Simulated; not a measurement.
Short convergence ladders for CaSi2Rh2 (I4/mmm, 5 atoms in the cell)

```xyz
5
Lattice="-2.0510 2.0510 5.0195 2.0510 -2.0510 5.0195 2.0510 2.0510 -5.0195" Properties=species:S:1:pos:R:3 pbc="T T T"
Ca     0.0000     0.0000     0.0000
Si     0.0000     0.0000     6.2984
Si     0.0000     0.0000     3.7407
Rh     0.0000     2.0510     2.5098
Rh     2.0510     0.0000     2.5098
```

Base method: LDA (PW92), default PAW files made with PBE (plane waves).

Base settings: basis.ecutwfc = 420 eV; kpoints.mp_grid.grid = 11 11 11; hamiltonian.xc = lda; hamiltonian.pseudopotentials = {kind: paw} (the program's default PAW files); scf.occupations.method = gaussian; scf.occupations.width = 0.1 eV.

Core times come from one kind of shared machine, to one figure; runs under 30 s give none.

**Zone-centre phonons against the cutoff**

In this ladder: phonons.method = dfpt.

The mesh stays at the base's, so the ladder's end is converged at best in this setting alone.

Frequencies are those of the unrelaxed cell, without the LO-TO term of polar crystals.

Only quantities that move along the ladder and can be compared are tabulated.

| basis.ecutwfc | highest zone-centre frequency (cm⁻¹) | lowest optical frequency (cm⁻¹) |
|---|---|---|
| 210 eV | 402.5 | 157.1 |
| 250 eV | 386.2 | 149.7 |
| 295 eV | 390.0 | 161.2 |
| 355 eV | 392.5 | 161.0 |
| 420 eV | 391.9 | 160.8 |

Coarsest basis.ecutwfc that holds the highest zone-centre frequency within 5 cm⁻¹ of the last step, with all finer ones: 295 eV; the step before is off by 5.7 cm⁻¹.

Coarsest basis.ecutwfc that holds the lowest optical frequency within 5 cm⁻¹ of the last step, with all finer ones: 295 eV; the step before is off by 11 cm⁻¹.

**Zone-centre phonons against the mesh**

In this ladder: phonons.method = dfpt.

Frequencies are those of the unrelaxed cell, without the LO-TO term of polar crystals.

Only quantities that move along the ladder and can be compared are tabulated.

```tsv
kpoints.mp_grid.grid	highest zone-centre frequency (cm⁻¹)	lowest optical frequency (cm⁻¹)	core time / last (rough)
3 3 3	398.3	162.3	0.1
4 4 4	380.2	161.1	0.2
5 5 5	374.7	160.7	0.2
7 7 7	382.5	159.8	0.6
9 9 9	387.0	160.6	1
```

Coarsest kpoints.mp_grid.grid that holds the lowest optical frequency within 1 cm⁻¹: not settled: the last two steps still differ by 0.8 cm⁻¹, over half the tolerance, so the ladder does not show it.

Coarsest kpoints.mp_grid.grid that holds the highest zone-centre frequency within 10 cm⁻¹ of the last step, with all finer ones: 7 7 7; the step before is off by 12 cm⁻¹. The last step is itself not converged: at 11 11 11 (the last row of the cutoff ladder) this frequency has risen further, to 391.9 cm⁻¹, so the ladder does not show which mesh comes within 10 cm⁻¹ of the converged value.

**The force threshold of a relaxation**

On CaSi2Rh2 (I4mm, 5 atoms in the cell): one atom moved by 0.15 angstrom.

In this ladder: relax = atoms.

The mesh stays at the base's, so the ladder's end is converged at best in this setting alone.

Only quantities that move along the ladder and can be compared are tabulated.

```tsv
relax.f_tol	free energy less the last step's (meV/atom)	largest force left (eV/Å)	relaxation steps	core time / last (rough)
0.2 eV/Å	0.71	0.1569	2	0.3
0.05 eV/Å	0.02	0.0440	3	0.4
0.02 eV/Å	0.00	0.0014	4	0.7
0.001 eV/Å	0.00	0.0000	6	1
```

Coarsest relax.f_tol that holds the largest force left within 0.005 eV/Å of the last step, with all finer ones: 0.02 eV/Å; the step before is off by 0.044 eV/Å.

Coarsest relax.f_tol that holds the free energy within 0.5 meV/atom of the last step, with all finer ones: 0.05 eV/Å, at about 0.4 of the last step's time; the step before is off by 0.71 meV/atom.

On the base run: the starting cell comes from a database of computed structures (which also holds hypothetical and non-ambient phases and stackings), without a prior relaxation at this level. Its lattice was rescaled by up to half a per cent. Spin polarisation is off. In the base run, with a pressure of about -8 GPa the cell is away from its equilibrium volume at this level.

Keys are those of the program.
